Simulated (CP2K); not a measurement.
Sensitivity of a calculation on a (111) slab of FeS2 (cut from a parent of space group no. 58; 18 atoms in the cell) to its settings

```
CELL_PARAMETERS angstrom
      5.56731     0.00000     0.00000
     -2.04926     6.02760     0.00000
      0.00000     0.00000    17.02280
ATOMIC_POSITIONS crystal
  Fe 0.49388 0.49781 0.29372
  Fe 0.14140 0.89860 0.36433
  Fe 0.78892 0.29938 0.43494
  Fe 0.43645 0.70017 0.50555
  Fe 0.08397 0.10095 0.57616
  Fe 0.73150 0.50174 0.64677
  S  0.74674 0.84072 0.31883
  S  0.53606 0.95648 0.40983
  S  0.46615 0.43680 0.42384
  S  0.81666 0.36040 0.30482
  S  0.04179 0.64229 0.46004
  S  0.83111 0.75804 0.55105
  S  0.76119 0.23836 0.56506
  S  0.11170 0.16197 0.44604
  S  0.33683 0.44385 0.60126
  S  0.12616 0.55961 0.69227
  S  0.05624 0.03993 0.70628
  S  0.40675 0.96354 0.58725
```

Base run A: LDA (Pade form), GPW, DZVP-MOLOPT-SR-GTH basis, GTH-PADE potentials (GTH_POTENTIALS) (CP2K 2026.2), self-consistent single point.

Its settings: CUTOFF = 600 Ry; REL_CUTOFF = 50 Ry; SMEAR/METHOD = FERMI_DIRAC; ELECTRONIC_TEMPERATURE = 1160.45 K; KPOINTS/SCHEME = MONKHORST-PACK 3 3 1; XC_FUNCTIONAL = PADE; Fe/BASIS_SET = DZVP-MOLOPT-SR-GTH; Fe/POTENTIAL = GTH-PADE-q16; S/BASIS_SET = DZVP-MOLOPT-SR-GTH; S/POTENTIAL = GTH-PADE-q6; METHOD = GPW; EPS_DEFAULT = 1e-11; NGRIDS = 5; SCF_GUESS = ATOMIC; EPS_SCF = 1e-07; MAX_SCF = 100; ADDED_MOS = 27; MIXING/METHOD = BROYDEN_MIXING; MIXING/ALPHA = 0.3; MIXING/NBUFFER = 12.

The starting cell comes from a database of computed structures (which also holds hypothetical and non-ambient phases and stackings), without a prior relaxation at this level. The slab is cut from that crystal, and its faces are unrelaxed. Spin polarisation is off, so a magnetic state, if there is one, cannot be reached. The two faces of this cut differ, and no dipole correction was used. Values carry the incompleteness of an atom-centred basis. In the base run, forces exceed 1 eV/Å. Without a gap this mesh is coarse (it stands for a supercell whose shortest in-plane vector is 17 Å).

ΔF is the free energy per atom less that of run A. 

Runs:
- B: EPS_SCF: 1e-07 → 1e-06
- C: KPOINTS/SCHEME: MONKHORST-PACK 3 3 1 → MONKHORST-PACK 3 2 1; GAMMA_CENTERED: default → T
- D: SMEAR/METHOD: FERMI_DIRAC → MARZARI_VANDERBILT; ELECTRONIC_TEMPERATURE: 1160.45 K → default; SIGMA: default → 0.2 eV
- E: SMEAR/METHOD: FERMI_DIRAC → MARZARI_VANDERBILT; ELECTRONIC_TEMPERATURE: 1160.45 K → default; SIGMA: default → 0.1 eV
- F: MIXING/METHOD: BROYDEN_MIXING → PULAY_MIXING
- G: CHOLESKY: default → OFF
- H: MIXING/ALPHA: 0.3 → 0.8
- I: KPOINTS/SYMMETRY: default → T; SYMMETRY_BACKEND: default → SPGLIB

```json
[
 {"run": "A", "ΔF (meV/atom)": "0.00", "largest force (eV/Å)": "3.485", "k-points": "5"},
 {"run": "B", "ΔF (meV/atom)": "0.00", "largest force (eV/Å)": "3.485", "k-points": "5"},
 {"run": "C", "ΔF (meV/atom)": "-1.36", "largest force (eV/Å)": "3.514", "k-points": "4"},
 {"run": "D", "ΔF (meV/atom)": "15.5", "largest force (eV/Å)": "3.538", "k-points": "5"},
 {"run": "E", "ΔF (meV/atom)": "14.0", "largest force (eV/Å)": "3.548", "k-points": "5"},
 {"run": "F", "ΔF (meV/atom)": "0.00", "largest force (eV/Å)": "3.485", "k-points": "5"},
 {"run": "G", "ΔF (meV/atom)": "0.00", "largest force (eV/Å)": "3.485", "k-points": "5"},
 {"run": "H", "ΔF (meV/atom)": "0.00", "largest force (eV/Å)": "3.485", "k-points": "5"},
 {"run": "I", "ΔF (meV/atom)": "0.00", "largest force (eV/Å)": "3.485", "k-points": "5"}
]
```

Run E against A: The free energy rises by 14.0 meV/atom and the largest force goes from 3.485 to 3.548 eV/Å.

Run C against A: The free energy falls by 1.4 meV/atom and the largest force goes from 3.485 to 3.514 eV/Å.

Run D against A: The free energy rises by 15.5 meV/atom and the largest force goes from 3.485 to 3.538 eV/Å.
